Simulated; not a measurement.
Run on the (001) slab of MgTl (cut from a parent of space group no. 221; 6 atoms in the cell): self-consistent single point.

Computed with PBE (plane waves, PAW).

```yaml
crystal:
  lattice:
    - [3.62800, 0.00000, 0.00000]
    - [0.00000, 3.62800, 0.00000]
    - [0.00000, 0.00000, 25.07000]
  atoms:
    - { symbol: Mg, position: [0.00000, 0.00000, 0.39146] }
    - { symbol: Mg, position: [0.00000, 0.00000, 0.53618] }
    - { symbol: Mg, position: [0.00000, 0.00000, 0.68089] }
    - { symbol: Tl, position: [0.50000, 0.50000, 0.31911] }
    - { symbol: Tl, position: [0.50000, 0.50000, 0.46382] }
    - { symbol: Tl, position: [0.50000, 0.50000, 0.60854] }
```

Reference input (self-consistent single point, DFT, PBE, plane waves, default PAW files): kpoints.mp_grid.grid = 9 9 1; hamiltonian.xc = pbe; hamiltonian.pseudopotentials = {kind: paw} (the program's default PAW files); scf.occupations.method = gaussian; scf.occupations.width = 0.2 eV; efield.axis = 3; efield.dipole_correction = true. This run's input differs from it in these lines:

Input:
```diff
@@ -15,3 +15,3 @@
   mp_grid:
-    grid: [9, 9, 1]
+    grid: [12, 12, 1]
 hamiltonian:
```

Log, with long lists cut:

```
SCF iter   1: F=—  HF=-40103.212987 eV  |F-HF|=—  |Δ(HF+E_count)|=         —  Δρ=1.19e-3  dr2=1.45e-1  ethr=1.77e-3  p=0.021 e·Å  D=1.16e-2 V/Å  ΔV_dip=-0.29 eV  dr2_dipole=8.08e-2  V_vac-E_F(+/−)=3.55/3.83 eV  ⟨swp⟩=9.7  Hψ=5335  notcnv=0
all-band conjugate gradients solve this SCF's bands
efield: sawtooth ramp at fractional position 0.9500 (placed from the atoms, in the widest stretch of the axis that holds none …
   [... lines left out ...]
SCF iter   5: F=—  HF=-40103.207202 eV  |F-HF|=—  |Δ(HF+E_count)|=   1.26e-4  Δρ=1.20e-5  dr2=1.11e-6  ethr=9.51e-9  p=0.019 e·Å  D=1.05e-2 V/Å  ΔV_dip=-0.26 eV  dr2_dipole=1.42e-7  V_vac-E_F(+/−)=3.57/3.83 eV  ⟨swp⟩=2.0  Hψ=1788  notcnv=0  defer=10
SCF iter   6: F=-40103.207202 eV  HF=-40103.207202 eV  |F-HF|=1.10e-8  |Δ(HF+E_count)|=   4.28e-8  Δρ=4.26e-6  dr2=8.61e-8  ethr=1.45e-10  p=0.019 e·Å  D=1.05e-2 V/Å  ΔV_dip=-0.26 eV  dr2_dipole=7.61e-10  V_vac-E_F(+/−)=3.57/3.83 eV  ⟨swp⟩=12.0  [...]
SCF 1 converged in 6 iterations: F = -40103.207202 eV  dr2 = 8.61e-8
Free energy (F): -40103.207202 eV
Internal energy: -40103.159040 eV  (E = F + TS)
E sigma→0 (E₀):  -40103.183121 eV
Entropy (-TS):   -0.048163 eV (-8.027 meV/atom)
Fermi energy:    2.003827 eV
Dipole field:    D = 0.010548 V/Å  (p = 0.019235 e·Å, saw-weighted, corrected)
Work function:   Φ+ = 3.5682 eV   Φ− = 3.8327 eV
Levels:          The Fermi level and band energies are counted from a zero that moves with the ramp; work functions are not
--- Forces (eV/Å), atoms counted from 1 ---
  atom   1  Mg    -0.00000000     0.00000000     0.08118236
  atom   2  Mg    -0.00000000     0.00000000    -0.05658549
  atom   3  Mg     0.00000000     0.00000000    -0.04900380
  atom   4  Tl    -0.00000000     0.00000000    -0.23756130
  atom   5  Tl    -0.00000000     0.00000000    -0.05846897
  atom   6  Tl    -0.00000000     0.00000000     0.32050365
```

The run converged in 6 iterations. Against the reference run the free energy falls by 2.8 meV/atom and the largest force goes from 0.310 to 0.321 eV/Å.

The starting cell comes from a database of published, mostly measured structures (it also holds non-ambient and calculated ones), without a prior relaxation at this level. The slab is cut from that crystal, and its faces are unrelaxed.

Cost on one core of a shared machine: roughly 30 s.
